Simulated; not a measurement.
# PBE-D3(BJ) against r2SCAN+rVV10: TiS2

Consider TiS2 in the CdI2 type structure (space group P-3m1, No. 164; a = 3.3606 Å, c = 5.5224 Å; layered, stacked along the Cartesian z axis).

(Cell as relaxed with PBE-D3(BJ).)

Levels (PAW): PBE-D3(BJ) (420 eV, spin-orbit coupling left out); r2SCAN+rVV10 (500 eV, no spin-orbit coupling).

Each level relaxes its own structure.

```csv
quantity,PBE-D3(BJ),r2SCAN+rVV10
volume per atom,18.00 Å³,…
lattice parameter a,3.361 Å,…
lattice parameter c,5.522 Å,…
band gap,zero,…
```

Problem. What does r2SCAN+rVV10 give?

Solution. 
- volume per atom, r2SCAN+rVV10: 19.27 Å³
- lattice parameter a, r2SCAN+rVV10: 3.410 Å
- lattice parameter c, r2SCAN+rVV10: 5.741 Å
- band gap, r2SCAN+rVV10: 0.13 eV

PBE-D3(BJ)'s volume per atom lies 1.27 Å³ below r2SCAN+rVV10's (6.6 %); PBE-D3(BJ)'s lattice parameter a lies 0.049 Å below r2SCAN+rVV10's (1.4 %); PBE-D3(BJ)'s lattice parameter c lies 0.2183 Å below r2SCAN+rVV10's (3.8 %); they disagree on the band gap. Neither level is exact; r2SCAN+rVV10 is the comparison here, not a measurement.

Whether these cells are dynamically stable was not tested. All final runs are without spin polarisation. The zero or small gap of TiS2 can change with the level of theory.
